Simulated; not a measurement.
```
Ta4As3P
1.0
    1.71889    -1.71159    -5.82965
   -6.87617     0.00002    -0.00019
   -0.00002     6.85062    -0.00125
Ta P As
8 2 6
Direct
  0.00690   0.25171   0.74056
  0.00690   0.75171   0.74056
  0.00479   0.25118   0.26256
  0.00479   0.75118   0.26256
  0.49612   0.12405   0.87030
  0.49612   0.62405   0.87030
  0.49434   0.12360   0.37715
  0.49434   0.62360   0.37715
  0.16948   0.04236   0.54237
  0.16948   0.54236   0.54237
  0.16092   0.04022   0.04033
  0.16092   0.54022   0.04033
  0.66392   0.41599   0.16664
  0.66392   0.91599   0.16664
  0.66752   0.41689   0.66609
  0.66752   0.91689   0.66609
```

The mixing enthalpy is taken against the end members in the NbAs type type (which need not be the stable form of TaAs and TaP), relaxed in the same cell and mesh.

Level of theory: PBE (plane waves to 420 eV, PAW). Scalar-relativistic, without spin–orbit coupling; the runs are not spin-polarised. Its k-point mesh 5×5×5, Fermi–Dirac width 0.05 eV.

### Question
Give the composition and order of this alloy cell, and its volume, bond lengths and mixing enthalpy.

### Answer
A 16-atom cell of Ta(As,P) started in the NbAs type structure, site fractions As 0.750, P 0.250, short-range order 0.00 in the first shell of the mixed sites (0 is random, a negative value favours unlike neighbours), space group Cm at the end.
* **volume per atom**: 17.16 Å³
* **As–Ta bonds**: 2.626 Å on average, from 2.607 to 2.643 (36)
* **P–Ta bonds**: 2.552 Å on average, from 2.537 to 2.560 (12)
* **mixing enthalpy per site of the mixed sublattice**: 7 meV
* **departure of the mean lattice parameter from Vegard's line**: under 0.15 %, inside the noise of the relaxations
